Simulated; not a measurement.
The slab is Si(100) 2x1 dimer surface, one row of 4 dimers, 5 layers, bottom layer H-capped and fixed, every top atom capped by H; cell 7.7 x 15.3 Å; one H replaced by OH; about 5 Å thick over the host's atoms, 24 atoms held; the lower dihydride is canted and the layers over it are shifted sideways by a few tenths of an Å, alike in all states. Computed with PBE-D3(BJ) (plane waves to 420 eV, PAW). Sampling: 2x1x1 k points. The slab states were run without spin polarisation. No Hubbard U. A thicker slab, a larger cell or a denser mesh can move such energies by a tenth of an eV or more. All energies are electronic energies at 0 K, without vibrations. Each state was relaxed from one prepared geometry.

One H2O a cell is brought to the surface left by an earlier step (TiCl4 exchanges a ligand with a surface O-H group and HCl forms), after HCl has left. Relaxed result near the molecule:

```
atom    x (Å)  y (Å)   z (Å)
------  -----  -----  ------
H(30)   8.816  4.427   9.023
H(31)   4.618  4.444   9.007
H(60)   8.834  8.336   9.026
O(63)   4.678  8.290   9.101
Ti(a0)  5.111  7.690  10.705
Cl(a2)  5.668  9.653  11.669
Cl(a3)  6.799  6.357  10.162
Cl(a4)  3.135  6.650  11.096
O(b0)   5.448  6.968  12.897
H(b1)   5.577  7.779  13.419
H(b2)   4.589  6.596  13.167
```

What is the adsorption energy against the free H2O and the slab before, and how much of it is dispersion?

-0.44 eV (negative: bound); the D3 term gives -0.16 eV of it. Bonds to the surface: Ti(a0)-O(b0) 2.33 Å.
